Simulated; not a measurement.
A geometry from early in the relaxation of Au on the 1x1 (110) surface of zinc-blende InP (cut with top plane In + P), one in a 2x1 cell, started at the site 'top P'.

Host crystal: zinc-blende InP, with a band gap (PBE, scalar-relativistic without spin-orbit coupling).

```yaml
crystal:
  lattice:
    - [8.42871, 0.00000, 0.00000]
    - [0.00000, 5.96000, 0.00000]
    - [0.00000, 0.00000, 27.50000]
  atoms:
    - { symbol: In, position: [0.25000, 0.55028, 0.36260] }
    - { symbol: In, position: [0.75000, 0.55028, 0.36260] }
    - { symbol: P, position: [0.00000, 0.76054, 0.33871] }
    - { symbol: P, position: [0.50000, 0.76054, 0.33871] }
    - { symbol: In, position: [0.00000, 0.97719, 0.42064] }
    - { symbol: In, position: [0.50000, 0.97719, 0.42064] }
    - { symbol: P, position: [0.25000, 0.22816, 0.42353] }
    - { symbol: P, position: [0.75000, 0.22816, 0.42353] }
    - { symbol: In, position: [0.25000, 0.48181, 0.50000] }
    - { symbol: In, position: [0.75000, 0.48181, 0.50000] }
    - { symbol: P, position: [0.00000, 0.73588, 0.50000] }
    - { symbol: P, position: [0.50000, 0.73588, 0.50000] }
    - { symbol: In, position: [0.00000, 0.97718, 0.57935] }
    - { symbol: In, position: [0.50000, 0.97718, 0.57935] }
    - { symbol: P, position: [0.25000, 0.22815, 0.57647] }
    - { symbol: P, position: [0.75000, 0.22815, 0.57647] }
    - { symbol: In, position: [0.25000, 0.55027, 0.63740] }
    - { symbol: In, position: [0.75000, 0.55027, 0.63740] }
    - { symbol: P, position: [0.00000, 0.76053, 0.66129] }
    - { symbol: P, position: [0.50000, 0.76053, 0.66129] }
    - { symbol: Au, position: [0.00000, 0.76053, 0.75220] }
```

Model: 21-atom slab, 8.9 Å thick at the start under the adsorbate (thin: gaps and levels are the slab's own), 3x4x1 mesh, Fermi-Dirac 0.01 eV, dipole correction, one frame; symmetry of the start imposed; spin-polarised, no spin-orbit, no U, no dispersion correction.

Task: Which of the free atoms feel forces over three tenths of the largest with PBE, and what are they? Held atoms (counted from 1): 1, 2, 3, 4, 5, 6, 7, 8.

Result: 

```json
[
 {"atom": "P19", "Fx (eV/Å)": "0.00", "Fy": "-0.28", "Fz": "1.24"},
 {"atom": "Au21", "Fx (eV/Å)": "0.00", "Fy": "0.06", "Fz": "-1.08"},
 {"atom": "In13", "Fx (eV/Å)": "0.00", "Fy": "0.32", "Fz": "-0.28"}
]
```
